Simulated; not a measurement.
Cl on the 1x1 (001) (indexed on the two-atom tetragonal cell) surface of TiAl (cut with top plane Al), one in a 1x1 cell, energies for each (8.0 Å²). Energies are against ½ Cl2(g), without zero-point or thermal terms; each row is named by its start.

All values below come from PBE (plane waves to 420 eV, PAW).

Which site binds most strongly?
A) hollow Al-Al-Al-Al over Ti at depth 1.9 Å
B) top Al
C) bridge Al-Al (span 2.8 Å)

C, bridge Al-Al (span 2.8 Å). Adsorption energies: bridge Al-Al (span 2.8 Å) -1.48 eV; top Al -1.37 eV; hollow Al-Al-Al-Al over Ti at depth 1.9 Å -1.02 eV.
